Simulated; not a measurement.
Consider the following.

```yaml
crystal:
  lattice:
    - [0.00000, 2.69565, 2.61478]
    - [2.69565, 0.00000, 2.61478]
    - [2.69565, 2.69565, 0.00000]
  atoms:
    - { symbol: Mg, position: [0.00000, 0.00000, 0.00000] }
    - { symbol: Se, position: [0.50000, 0.50000, 0.50000] }
```

No spin polarisation.

Method: plane-wave PAW DFT at the LDA level (unnamed code 420 eV), no SOC. k-mesh 11×11×11 (Γ-centred); smearing 0.05 eV (Fermi–Dirac).

Predict the pressure (mean of the normal stresses, compression positive).

2.39 GPa.

Estimate the smallest direct gap.

2.77 eV.

What valence-band top at Γ (three highest levels, from the VBM) does the calculation give?

0.00, 0.00, -0.16 eV.

The cells carry an imposed strain or load. Stability against distortions was not tested. The cell was made from MgSe in the rock salt structure (space group Fm-3m, No. 225) by this change: uniaxial strain ε_zz = −3.00 %.
